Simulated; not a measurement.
Functionals compared on the (111)A surface of zinc-blende GaAs, Ga-terminated, 2x2 with 3 F on 4 top atoms (bottom of the slab: 3 H on 4 bottom sites), in the program (plane waves, PAW). The structure was relaxed with PBE; the other rows are single points on it. Cutoff 420 eV (500 eV for r2SCAN).

Model: 38-atom slab, 14.1 Å thick at the start with caps and adatoms, 3x3x1 mesh, Fermi-Dirac 0.025 eV, dipole correction, 8 atoms held, the rest relaxed; start symmetry kept, larger cells not searched; no spin, no spin-orbit, no U. It is one candidate, not shown to be the stable structure of the face. These notes are the PBE run's.

| functional | gap of the slab on its k-mesh (eV) | highest filled level below the top vacuum level (eV) | rough cost of the single point |
|---|---|---|---|
| PBE | 0.70 | 7.68 | – |
| r2SCAN | (withheld) | (withheld) | very roughly 13 core-minutes |

Question: What belongs in the gaps?

Answer: 
- r2SCAN, gap of the slab on its k-mesh (eV): 1.12
- r2SCAN, highest filled level below the top vacuum level (eV): 8.00

The program is a first-principles code.
